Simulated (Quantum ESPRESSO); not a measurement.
Worked example: relaxation of the atoms of SnO₂ (Pbcn, 12 atoms in the cell) in Quantum ESPRESSO.

Computed with PBEsol, GBRV 1.5 ultrasoft (PBESOL) pseudopotentials (plane waves; Quantum ESPRESSO 7.5).

Input as run:

```fortran
&CONTROL
 calculation = 'relax'
 prefix = 'sno2'
 outdir = './work'
 pseudo_dir = './'
 verbosity = 'high'
/
&SYSTEM
 ibrav = 0
 celldm(1) = 8.94813666
 nat = 12
 ntyp = 2
 ecutwfc = 40
 ecutrho = 200
 occupations = 'fixed'
 nbnd = 56
/
&ELECTRONS
 conv_thr = 1.0e-11
 mixing_beta = 0.4
/
&IONS
/
ATOMIC_SPECIES
Sn   118.7100  sn_pbesol_v1.4.uspp.F.UPF
O     15.9990  o_pbesol_v1.2.uspp.F.UPF
ATOMIC_POSITIONS {crystal}
Sn    0.50000000    0.66545000    0.75000000
Sn    0.50000000    0.33455000    0.25000000
Sn    0.00000000    0.83455000    0.25000000
Sn    0.00000000    0.16545000    0.75000000
O     0.73031000    0.60712000    0.07860000
O     0.26969000    0.39288000    0.92140000
O     0.76969000    0.89288000    0.57860000
O     0.23031000    0.10712000    0.42140000
O     0.23031000    0.89288000    0.92140000
O     0.76969000    0.10712000    0.07860000
O     0.26969000    0.60712000    0.42140000
O     0.73031000    0.39288000    0.57860000
K_POINTS {automatic}
4 3 3  1 1 1
CELL_PARAMETERS {alat}
   1.00000000     0.00000000     0.00000000
   0.00000000     1.21451485     0.00000000
   0.00000000     0.00000000     1.10811907
```

Output (repeated stretches shortened):

```
     Self-consistent Calculation

     iteration #  1     ecut=    40.00 Ry     beta= 0.40

---- Real-time Memory Report at c_bands before calling an iterative solver
           187 MiB given to the printing process from OS
            78 MiB allocation reported by mallinfo(arena+hblkhd)
------------------

     total energy              =    -893.13533847 Ry
     estimated scf accuracy    <       3.20918167 Ry

     iteration #  2     ecut=    40.00 Ry     beta= 0.40

---- Real-time Memory Report at c_bands before calling an iterative solver
           243 MiB given to the printing process from OS
   [... lines left out ...]

---- Real-time Memory Report at c_bands before calling an iterative solver
           256 MiB given to the printing process from OS
           106 MiB allocation reported by mallinfo(arena+hblkhd)
------------------

     total energy              =    -893.79173469 Ry
     estimated scf accuracy    <          2.8E-11 Ry

     iteration # 16     ecut=    40.00 Ry     beta= 0.40

---- Real-time Memory Report at c_bands before calling an iterative solver
           256 MiB given to the printing process from OS
           106 MiB allocation reported by mallinfo(arena+hblkhd)
------------------
     End of self-consistent calculation

     highest occupied, lowest unoccupied level (ev):     9.0849   11.7908

!    total energy              =    -893.79173469 Ry
     estimated scf accuracy    <          1.7E-12 Ry

     convergence has been achieved in  16 iterations

     Forces acting on atoms (cartesian axes, Ry/au):

     atom    1 type  1   force =     0.00000000   -0.00016463    0.00000000
     atom    2 type  1   force =     0.00000000    0.00016463    0.00000000
     atom    3 type  1   force =     0.00000000    0.00016463   -0.00000000
     atom    4 type  1   force =     0.00000000   -0.00016463    0.00000000
     atom    5 type  2   force =     0.00003389   -0.00226114   -0.00096115
     atom    6 type  2   force =    -0.00003389    0.00226114    0.00096115
   [... lines left out ...]
     Total force =     0.006958     Total SCF correction =     0.000001
     highest occupied, lowest unoccupied level (ev):     9.0914   11.7863
!    total energy              =    -893.79195476 Ry
     Total force =     0.002777     Total SCF correction =     0.000001
     bfgs converged in   6 scf cycles and   5 bfgs steps
     Final energy             =    -893.7919547570 Ry
   [... lines left out ...]
O                0.2312036083        0.1052090789        0.4223596048
O                0.2312036083        0.8947909211        0.9223596048
O                0.7687963917        0.1052090789        0.0776403952
O                0.2687963917        0.6052090789        0.4223596048
O                0.7312036083        0.3947909211        0.5776403952
End final coordinates

   JOB DONE.
```

The run converged. 

Summary of the result:
- Free energy E − TS: -12160.6591 eV
- Top of the valence band (on the code's own zero): 9.09 eV
- Gap on the k-point mesh: 2.69 eV
- Largest force (vector length): 0.024 eV/Å
- Relaxation steps: 5

The starting cell comes from a database of computed structures (which also holds hypothetical and non-ambient phases and stackings), without a prior relaxation at this level. The relaxation keeps the symmetry of its start, so its end need not be a minimum. The shifted mesh does not hold Γ, so a gap read on it misses any band edge there.

Cost on one core of a shared machine: roughly 4 min.
